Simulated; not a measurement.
This concerns the formation energy of GaAs (rock salt, Fm-3m) from the elements. Reaction: Ga (Cmce) + As (R-3m) → GaAs (rock salt). A negative value means that the right-hand side lies lower. The value is per atom of the solid.

GaAs (rock salt, Fm-3m), 2 atoms in the cell; this is a structure built by hand that this text hasn't matched to a measured one, k-point mesh 12×12×12 on the run's own vectors.
```yaml
crystal:
  lattice:
    - [0.00000, 2.65762, 2.65762]
    - [2.65762, 0.00000, 2.65762]
    - [2.65762, 2.65762, 0.00000]
  atoms:
    - { symbol: As, position: [0.00000, 0.00000, 0.00000] }
    - { symbol: Ga, position: [0.50000, 0.50000, 0.50000] }
```

Ga (Cmce), 4 atoms in the cell, k-point mesh 16×16×14 on the run's own vectors. Conventional cell: a = 4.5119 Å, b = 7.6295 Å, c = 4.5072 Å, α = β = γ = 90.00°.

As (R-3m), 2 atoms in the cell, k-point mesh 12×12×12 on the run's own vectors. Conventional cell: a = 3.7838 Å, b = 3.7838 Å, c = 10.1036 Å, α = 90.00°, β = 90.00°, γ = 120.00°.

Computed with an electronic-structure code (plane waves, PAW), the program's default PAW set, cutoff 420 eV, 500 eV for r2SCAN. The structures are at rest with PBE+D3(BJ); other levels are single points on them. Neutral cells; Fermi-Dirac smearing of at most 0.10 eV in the solids, energies taken to zero width. The lattices are those relaxed with PBE+D3(BJ), so at other levels the solids can be strained, which can widen or narrow the spread. A dispersion term (D3(BJ), or D4 for r2SCAN) was computed beside these levels and is taken off wherever the name lacks it. Static lattices, no vibrational contributions.

Predict the value from PBE.

-0.03 eV/atom, for Ga (Cmce) + As (R-3m) → GaAs (rock salt).

List the value at the remaining levels and say how far they part.


```json
[
 {"Method": "PBE+D3(BJ)", "value (eV/atom)": "-0.05", "less PBE": "-0.02"},
 {"Method": "r2SCAN", "value (eV/atom)": "-0.05", "less PBE": "-0.02"}
]
```

The levels shown span 0.02 eV/atom, from PBE+D3(BJ) (-0.05) to PBE (-0.03).

The program is a first-principles code.
